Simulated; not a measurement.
Rutile NiF2 was calculated with HSE06 (plane waves, PAW).

Run with plane-wave cutoff 460 eV, 6×6×8 k mesh (along the axes of the cell as run), Fermi–Dirac smearing 0.01 eV, spin-polarised with parallel moments, scalar-relativistic PAW data made under PBE.

Cell (measured lattice):

```cif
data_F4Ni2
_chemical_formula_sum 'Ni2 F4'
_space_group_name_H-M_alt 'P 1'
_space_group_IT_number 1
_cell_length_a 4.64980
_cell_length_b 4.64980
_cell_length_c 3.08380
_cell_angle_alpha 90.000
_cell_angle_beta 90.000
_cell_angle_gamma 90.000
loop_
_space_group_symop_operation_xyz
  'x, y, z'
loop_
_atom_site_label
_atom_site_type_symbol
_atom_site_fract_x
_atom_site_fract_y
_atom_site_fract_z
_atom_site_occupancy
Ni1 Ni 0.00000 0.00000 0.00000 1
Ni2 Ni 0.50000 0.50000 0.50000 1
F1 F 0.30448 0.30448 0.00000 1
F2 F 0.80448 0.19552 0.50000 1
F3 F 0.19552 0.80448 0.50000 1
F4 F 0.69552 0.69552 0.00000 1
```
Starting moments (μB, in the order of the record's atoms Ni Ni F F F F): 2.0 2.0 0.0 0.0 0.0 0.0.

Q: Give the computed band gap.

A: 
- band gap: 5.49 eV (on the SCF k mesh) (direct)

Note: the magnetic order was assumed, not searched for or taken from measurement; cell and atoms aren't relaxed at this level (largest force component 0.03 eV/Å, pressure 1.8 GPa).
